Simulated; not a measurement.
## zincblende BP (F-43m), biaxial stress in the (111) plane: does the functional matter?

```cif
data_B4P4
_chemical_formula_sum 'B4 P4'
_space_group_name_H-M_alt 'F-43m'
_space_group_IT_number 216
_space_group_name_Hall 'F -4 2 3'
_cell_length_a 4.52016
_cell_length_b 4.52016
_cell_length_c 4.52016
_cell_angle_alpha 90.000
_cell_angle_beta 90.000
_cell_angle_gamma 90.000
loop_
_atom_site_label
_atom_site_type_symbol
_atom_site_symmetry_multiplicity
_atom_site_Wyckoff_symbol
_atom_site_fract_x
_atom_site_fract_y
_atom_site_fract_z
_atom_site_occupancy
B1 B 4 a 0.00000 0.00000 0.00000 1
P1 P 4 d 0.75000 0.75000 0.75000 1
```
(The calculation used a cell of 2 atoms; values per cell refer to that cell.)

Geometry: cell and atoms relaxed with PBEsol, then loaded (compression positive). The program gave the bands at 2 levels on these cells. SOC is spin-orbit coupling.

```
Level       gap at -16.00 GPa (eV)  gap unloaded (eV)  gap at 12.00 GPa (eV)
----------  ----------------------  -----------------  ---------------------
PBE+SOC                      1.033              1.209                  0.984
r2SCAN+SOC                   1.192              1.383                  1.152
```

Problem. Which carries over between levels, the gap or its change?

Solution. Loaded minus unloaded: PBE+SOC -0.176 and -0.225 eV; r2SCAN+SOC -0.191 and -0.231 eV. The unloaded gaps spread over 0.174 eV and the shifts over 0.015 eV, so the levels agree better on the shift. Adding the shifts of PBE+SOC to the unloaded gap of r2SCAN+SOC gives 1.207 and 1.158 eV, against 1.192 and 1.152 eV computed.

 Gaps are resolved to about 0.01 eV; the mean electron masses of the levels agree within half at each load. Every relaxation keeps the zincblende phase, so a transition, a distortion that breaks the symmetry or fracture can't show.
